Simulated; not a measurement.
Zr: response to strain

Take Zr in the hcp (Mg type) structure (space group P6_3/mmc, No. 194; a = 3.244 Å, c = 5.158 Å; relaxed with 0.1 eV smearing) as the base. Axes: x lies along a and z along c of the hexagonal cell.

Strains are applied to the cell and any free atomic positions relax.

Level of theory: plane-wave PAW DFT at the r2SCAN level (unnamed code 500 eV), scalar-relativistic without spin-orbit coupling.

Candidates:
(a) tensor shear ε_xz = +1.71 %
(b) tensor shear ε_xz = +1.43 %
(c) tensor shear ε_xz = +1.14 %
(d) tensor shear ε_xz = +0.57 %

Notes on the quantities. energy relative to the base: free energy F.

Order them by energy relative to the base, lowest first.

(d) tensor shear ε_xz = +0.57 % (+0.3 meV/atom), (c) tensor shear ε_xz = +1.14 % (+1.2 meV/atom), (b) tensor shear ε_xz = +1.43 % (+1.9 meV/atom), (a) tensor shear ε_xz = +1.71 % (+2.7 meV/atom)

Whether these cells are dynamically stable was not tested. All final runs are without spin polarisation.
